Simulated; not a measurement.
Input for TiSe2 alone, frozen as in the stack (TiSe2 octahedral (1T)):

Input:
```yaml
crystal:
  lattice:
    - [3.48297305, 0.0, 0.0]
    - [-1.741486525, 3.016343142, 0.0]
    - [0.0, 0.0, 27.06]
  atoms:
    - { symbol: Se, position: [0.666666667, 0.333333333, 0.31125668] }
    - { symbol: Ti, position: [0.0, 0.0, 0.369510766] }
    - { symbol: Se, position: [0.333333333, 0.666666667, 0.427539714] }
  symmetry: { detect: true }
basis:
  ecutwfc: 420
  ecutrho_ratio: 4
  xc_grid: 2
kpoints:
  mp_grid: { grid: [15, 15, 1] }
hamiltonian:
  xc: pbe
  dispersion: none
  pseudopotentials: { kind: paw }
scf:
  n_extra_bands: 15
  occupations: { method: fermi_dirac, width: 0.05 }
output:
  forces: true
  eigenvalues: true
efield:
  axis: 3
  dipole_correction: true
```

All values below come from PBE (plane waves to 420 eV, PAW). Scalar-relativistic, without spin–orbit coupling; the runs are not spin-polarised. Its k-point mesh 15×15×1, Fermi–Dirac width 0.05 eV. A dipole correction is on.

Question: Write the closing report of this run, without the band table and long remarks, to eight decimals at most.

Answer: 
```
SCF converged after 7 iterations
an eigenvalue changed by more than its tolerance at an iteration that met the thresholds in force, so the SCF went on 1 time …
Free energy (F): -13441.179036 eV
Harris-Foulkes:  -13441.179036 eV  (|F-HF|=2.88e-8)
Internal energy: -13441.171946 eV  (E = F + TS)
E sigma→0 (E₀):  -13441.175491 eV
Entropy (-TS):   -0.007091 eV (-2.364 meV/atom)
Fermi energy:    -1.880583 eV
Dipole field:    D = 0.000385 V/Å  (p = 0.000605 e·Å, saw-weighted, corrected)
Work function:   Φ+ = 5.2798 eV   Φ− = 5.2902 eV
Levels:          The Fermi level and band energies are counted from a zero that moves with the ramp; work functions are not
--- Per-component energies (eV) ---
  E_band       = -1426.417034
  E_kinetic    = 509.348317
  E_local      = -55845.426581  (includes V_loc(G=0)·N_el)
  E_nonlocal   = -1185.143749
  E_hartree    = 27572.552373
  E_xc         = -306.835240
  E_vxc        = -319.499539  (∫ρ·V_xc dr)
  E_paw        = -4868.910157  (= ΣΔE_a)
  E_vpaw       = 269.198469  (= ΣTr[D̂ρ^β])
  E_aug_tail   = -0.001084  (compensation charges beyond the density's cutoff)
  E_efield     = 0.000000  (sawtooth field / dipole correction)
  E_vefield    = -0.000014  (∫n·V_field dr)
  E_ewald      = 20683.244175
  E_smearing   = -0.007091  (= −TS)
  E_closure    = 0.000000  (closes the sum)
  Σ components = -13441.179036   (vs F -13441.179036, Δ=0.00e0)
--- Forces (eV/Å), atoms counted from 1 ---
  atom   1  Se     0.00000000     0.00000000     0.01669978
  atom   2  Ti    0.00000000    0.00000000    -0.03840727
  atom   3  Se     0.00000000    0.00000000     0.02170583
  max |Σ_I F_I| component: 1.66e-6 eV/Å
```

Cost: very roughly 13 core-seconds.
